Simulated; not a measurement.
Consider LiBr in the rock salt structure (space group Fm-3m, No. 225; a = 5.5111 Å). Axes: x, y, z lie along the cube axes.

Level of theory: PBE, scalar-relativistic without spin-orbit coupling.

Base values:

The valley order is Γ 4.91 eV; L along ⟨111⟩ 5.62 eV; X along ⟨100⟩ 6.23 eV.

Now apply this change: uniaxial strain ε_xx = +3.96 %, all other strain components held at zero; the atoms relax in the strained cell.

Q: What does the calculation give for the stress, valley order and energy relative to the base after the change?

A: The stress (xx, yy, zz, yz, xz, xy; compression positive) amounts to (-1.29, -0.63, -0.63, 0.00, 0.00, 0.00) GPa; the valley order (the lowest conduction-band minima on the path, energy above the VBM, named in the base's zone) goes from Γ 4.91 eV; L along ⟨111⟩ 5.62 eV; X along ⟨100⟩ 6.23 eV to Γ 4.70 eV; L along [111] 5.54 eV; X along [010] 6.10 eV; X along [100] 6.17 eV; the energy grows by 3.6 meV/atom.

The levels and masses belong to the bands next to the band gap. No phonon test of stability was made.
